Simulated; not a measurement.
A structure of TiS2 on TiS2 (TiS2 octahedral (1T); facing atoms over hollows or bridges) off equilibrium:

```yaml
crystal:
  lattice:
    - [3.37198, 0.00000, 0.00000]
    - [-1.68599, 2.92022, 0.00000]
    - [0.00000, 0.00000, 27.02000]
  atoms:
    - { symbol: S, position: [0.66667, 0.33333, 0.33309] }
    - { symbol: Ti, position: [0.00000, 0.00000, 0.38601] }
    - { symbol: S, position: [0.33333, 0.66667, 0.43893] }
    - { symbol: S, position: [0.16667, 0.33333, 0.56107] }
    - { symbol: Ti, position: [0.50000, 0.00000, 0.61399] }
    - { symbol: S, position: [0.83333, 0.66667, 0.66691] }
```

All values below come from PBE+D3(BJ) (plane waves to 420 eV, PAW). No spin–orbit coupling; the runs are not spin-polarised. Its k-point mesh 15×15×1, Fermi–Dirac width 0.05 eV. A dipole correction is on.

Question: What forces act on the atoms (eV/Å, in the order given)?

Answer: 
| atom | Fx | Fy | Fz |
|---|---|---|---|
| S1 | 0.000 | 0.009 | -0.004 |
| Ti2 | 0.000 | -0.004 | 0.074 |
| S3 | 0.000 | 0.019 | -0.001 |
| S4 | 0.000 | -0.019 | 0.001 |
| Ti5 | 0.000 | 0.004 | -0.074 |
| S6 | 0.000 | -0.009 | 0.005 |
